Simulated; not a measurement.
# ScCuO2 under a change: pressure 4.5 GPa

The reference is ScCuO$_{2}$ (space group P6_3/mmc, No. 194; a = 3.203 Å, c = 11.284 Å).

One thing is altered: a hydrostatic pressure of 4.5 GPa.

Calculations: Kohn–Sham DFT with the PBEsol functional, run with PAW and 420 eV plane waves, spin-orbit coupling left out. Settings: 12×12×3 k-points, 0.05 eV Fermi–Dirac smearing.

- Volume per atom = 12.16 Å³ (base 12.53 Å³)
- Density = 4.80 g/cm³ (base 4.65 g/cm³)
- Lattice parameter a = 5.972 bohr (base 6.053 bohr)
- c/a ratio = 3.559 (base 3.523)
- Enthalpy H = E + PV relative to the base's energy = +0.35 eV/atom
- Band gap = 2.30 eV (base 2.33 eV)
- Gap character = direct at M (base direct at M)
- Mean gap deformation potential ΔEg/Δln V = +0.8 eV
- Width of the top valence band = 0.64 eV (base 0.60 eV)
- Electron mass = 0.98 mₑ (at M)

Cost of the whole job for the changed cell (relaxation, final SCF and bands): about 2.2 core-minutes (a rough figure).

Load acts through the strain it causes; cell and atoms are relaxed under it. Masses are band curvatures over ±0.01 Å⁻¹ around the edge. No phonon test of stability was made. No Hubbard U is applied. All final runs are without spin polarisation.
